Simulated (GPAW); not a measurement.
**Several settings converged on Ta₂N (P-3m1, 3 atoms in the cell)**

```
CELL_PARAMETERS angstrom
      3.12220     0.00000     0.00000
     -1.56110     2.70390     0.00000
      0.00000     0.00000     4.88445
ATOMIC_POSITIONS crystal
  Ta 0.66667 0.33333 0.74529
  Ta 0.33333 0.66667 0.25471
  N  0.00000 0.00000 0.00000
```

Base method: LDA (Perdew-Wang 92), GPAW PAW datasets LDA (gpaw-data 1.0.1) (plane waves; GPAW).

Base settings: mode = pw; ecut = 900 eV; xc = LDA; kpts = 6 6 3; mesh shift (steps) = 0 0 0; occupations.name = fermi-dirac; occupations.width = 0.1 eV; nbands = -11; symmetry.symmorphic = false; symmetry.tolerance = 0.0005.

The count of work is k-points × plane waves × bands × iterations; it is no time. Core times come from one kind of shared machine, to one figure; runs under 30 s give none.

**The force threshold of a relaxation**

On Ta2N (P3m1, 3 atoms in the cell): one atom moved by 0.15 angstrom.

In this ladder: convergence.density = 1e-05 e/electron; optimizer = BFGS.

The mesh stays at the base's, so the ladder's end is converged at best in this setting alone.

Only quantities that move along the ladder and can be compared are tabulated.

```tsv
fmax	free energy less the last step's (meV/atom)	largest force left (eV/Å)	relaxation steps	core time / last (rough)
0.2 eV/Å	0.29	0.1388	2	0.5
0.1 eV/Å	0.00	0.0131	3	0.9
0.05 eV/Å	0.00	0.0131	3	0.7
0.03 eV/Å	0.00	0.0131	3	0.8
0.02 eV/Å	0.00	0.0131	3	0.6
0.01 eV/Å	0.00	0.0068	4	0.8
0.005 eV/Å	0.00	0.0049	5	0.8
0.002 eV/Å	0.00	0.0018	8	1
0.001 eV/Å	0.00	0.0005	14	1
```

From 0.1 to 0.02 eV/Å the relaxation takes the same three steps, so the spread of those core times is machine noise.

Coarsest fmax that holds the free energy within 0.2 meV/atom of the last step, with all finer ones: 0.1 eV/Å; the step before is off by 0.29 meV/atom.

Coarsest fmax that holds the largest force left within 0.02 eV/Å of the last step, with all finer ones: 0.1 eV/Å; the step before is off by 0.14 eV/Å.

**The size of a vacancy's supercell**

On Ta2N (P-3m1, 6 atoms in the cell), and larger cells.

Steps: 2 x 1 x 1 supercell, one N atom taken out, nothing relaxed; 2 x 2 x 1 supercell, one N atom taken out, nothing relaxed; 2 x 2 x 2 supercell, one N atom taken out, nothing relaxed. The meshes are 3 6 3, 3 3 3 and 3 3 2. The last is not thinned in full proportion (c doubles, but its k-points only go from 3 to 2), so the last change in energy mixes cell size with mesh.

Only quantities that move along the ladder and can be compared are tabulated.

```csv
atoms,energy of the cell with the vacancy less the whole one (holds the removed atom on the program's zero: only its change counts) (eV),count of work / last,core time / last (rough)
6,12.883,0.27,0.1
12,12.577,0.27,0.2
24,12.343,1.0,1
```

Smallest size that holds the energy of the cell with the vacancy less the whole one (holds the removed atom on the program's zero: only its change counts) within 0.1 eV: not settled: the last two steps still differ by 0.23 eV, over half the tolerance, so the ladder does not show it.

On the base run: the starting cell comes from a database of computed structures (which also holds hypothetical and non-ambient phases and stackings), without a prior relaxation at this level. Its lattice was rescaled by up to half a per cent. Spin polarisation is off; with an odd number of electrons in the cell that forces a metal, and a magnetic state may lie lower. Without a gap this mesh is coarse (it stands for a supercell whose shortest vector is 15 Å).
